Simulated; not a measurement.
## Step by step: formation energy of Zn4Cu (P2₁/m) from the elements

Consider the formation energy of Zn4Cu (P2₁/m) from the elements. Reaction: Cu (fcc) + 4 Zn (hcp) → Zn4Cu (P2₁/m). Negative: the products are lower in energy. The value is per atom of the solid.

Zn4Cu (P2₁/m), 20 atoms in the cell; this is a structure built by hand that this text hasn't matched to a measured one; spin state with PBE: run without spin. Conventional cell: a = 5.518 Å, b = 4.286 Å, c = 11.902 Å, α = γ = 90.00°, β = 96.38°.

The program with PAW potentials; structures come from PBE relaxations, nuclei static, no net charge. The program runs with its default PAW set. Other levels take these structures. The lattices are those relaxed with PBE, so at other levels the solids can be strained, which adds to the spread. Larger cells are relaxed from a start prepared with the learned potential CHGNet, on a coarser mesh till forces fall under 0.03 eV/Å, which some starts already meet. A dispersion term (D3(BJ), or D4 for r2SCAN) was computed beside these levels and is taken off wherever the name lacks it.

Total energies of the cells in eV, at zero smearing width. They compare only within one column; the weights balance every element.

```csv
cell,atoms,weight,r2SCAN,r2SCAN+D4
Zn4Cu (P2₁/m),20,+1,-79736.81823,-79739.45621
Cu (fcc),1,−4,-6631.22729,-6631.41888
Zn (hcp),2,−8,-6651.32185,-6651.55008
```

r2SCAN: (-79736.81823) − 4 × (-6631.22729) − 8 × (-6651.32185) = -1.334 eV; dividing by 20 atoms gives -0.07 eV/atom.

r2SCAN+D4: (-79739.45621) − 4 × (-6631.41888) − 8 × (-6651.55008) = -1.380 eV; dividing by 20 atoms gives -0.07 eV/atom.

What follows from the r2SCAN value: A formula unit of Zn4Cu has 5 atoms, so it forms with -0.0667 × 5 = -0.333 eV, or -32.1 kJ/mol at 96.485 kJ/mol per eV.
